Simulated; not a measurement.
# Ge2Sb2Te5, pressure series

Consider Ge₂Sb₂Te₅ in the Petrov stacking, with Ge layers next to the van der Waals gap and Sb layers inside the block (space group P-3m1, No. 164; a = 4.234 Å, c = 17.436 Å at zero pressure). Other stackings, such as Kooi and De Hosson's with Ge and Sb exchanged, can differ in energy and gap.

Cell and atoms are relaxed at each pressure.

Method: plane-wave PAW DFT at the PBE-D3(BJ) level (unnamed code 420 eV), no spin-orbit coupling, earlier PAW set.

Two rows of this table had their results exchanged by mistake.

| pressure | volume per atom (Å³) | shortest distance (Å) | band gap |
|---|---|---|---|
| pressure −1 GPa | 30.74 | 2.840 | zero |
| pressure 0.3 GPa | 29.91 | 2.829 | zero |
| pressure 0.7 GPa | 29.68 | 2.825 | zero |
| pressure 1.5 GPa | 26.52 | 2.761 | zero |
| pressure 3 GPa | 27.41 | 2.782 | zero |
| pressure 5 GPa | 28.24 | 2.798 | zero |
| pressure 7.5 GPa | 25.60 | 2.737 | zero |
| pressure 10 GPa | 24.82 | 2.716 | zero |

### Question
Which two?

### Answer
The rows for pressure 1.5 GPa and pressure 5 GPa: the volume has to fall at every rise in pressure, so 28.24 Å³ belongs to pressure 1.5 GPa and 26.52 Å³ to pressure 5 GPa.

With Sb and Te present, leaving out spin-orbit coupling can change the band edges. Load acts through the strain it causes; cell and atoms are relaxed under it. No phonon test of stability was made. Competing high-pressure phases were not computed. The final runs are not spin-polarised. Gaps under 0.05 eV, about the width of the smearing, are given as zero. The D3 term's C6 switches between coordination references near this geometry, which can add small steps to energies. With the rows put right, the volume drops abruptly between 0.7 and 1.5 GPa, from 29.68 to 28.24 Å³ per atom, much faster than on either side. Whether this is a real collapse within the same space group or is helped by the D3 switch was not tested. A zero or small gap of Ge2Sb2Te5 can be the functional's error rather than a property of the material.
